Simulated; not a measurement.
(SrTiO3)4/(SrZrO3)4 cubic perovskite (001) superlattice on SrTiO3 -1.0% (SrZrO3 held in this type, which need not be the stable form; untilted and non-polar, as the cell's symmetry holds it, where a distortion can lie lower), space group P4/mmm.

```
CELL_PARAMETERS angstrom
      3.89711     0.00000     0.00000
      0.00000     3.89711     0.00000
      0.00000     0.00000    33.18617
ATOMIC_POSITIONS crystal
  Sr 0.00000 0.00000 0.00050
  O  0.50000 0.50000 0.99951
  Ti 0.50000 0.50000 0.05875
  O  0.50000 0.00000 0.05894
  O  0.00000 0.50000 0.05894
  Sr 0.00000 0.00000 0.11912
  O  0.50000 0.50000 0.11884
  Ti 0.50000 0.50000 0.17849
  O  0.50000 0.00000 0.17854
  O  0.00000 0.50000 0.17854
  Sr 0.00000 0.00000 0.23826
  O  0.50000 0.50000 0.23826
  Ti 0.50000 0.50000 0.29803
  O  0.50000 0.00000 0.29798
  O  0.00000 0.50000 0.29798
  Sr 0.00000 0.00000 0.35740
  O  0.50000 0.50000 0.35768
  Ti 0.50000 0.50000 0.41777
  O  0.50000 0.00000 0.41758
  O  0.00000 0.50000 0.41758
  Sr 0.00000 0.00000 0.47602
  O  0.50000 0.50000 0.47701
  Zr 0.50000 0.50000 0.54276
  O  0.50000 0.00000 0.54259
  O  0.00000 0.50000 0.54259
  Sr 0.00000 0.00000 0.60748
  O  0.50000 0.50000 0.60770
  Zr 0.50000 0.50000 0.67302
  O  0.50000 0.00000 0.67298
  O  0.00000 0.50000 0.67298
  Sr 0.00000 0.00000 0.73826
  O  0.50000 0.50000 0.73826
  Zr 0.50000 0.50000 0.80350
  O  0.50000 0.00000 0.80354
  O  0.00000 0.50000 0.80354
  Sr 0.00000 0.00000 0.86904
  O  0.50000 0.50000 0.86882
  Zr 0.50000 0.50000 0.93376
  O  0.50000 0.00000 0.93393
  O  0.00000 0.50000 0.93393
```

The numbers are results of PBE (plane waves to 420 eV, PAW), not measurements. Spin–orbit coupling is left out; the runs are not spin-polarised; PBE gaps are too small against experiment. Its k-point mesh 6×6×1, Fermi–Dirac width 0.01 eV.

List the levels next to the gap at Γ of this cell's own (folded) zone, from the top of the valence band (the table ends after a fixed count of bands, which can cut a degenerate set).


```
band  E − E_v (eV)
----  ------------
v4          -0.136
v3          -0.136
v2          -0.124
v1          -0.124
c1           1.877
c2           1.892
c3           1.950
c4           2.008
```
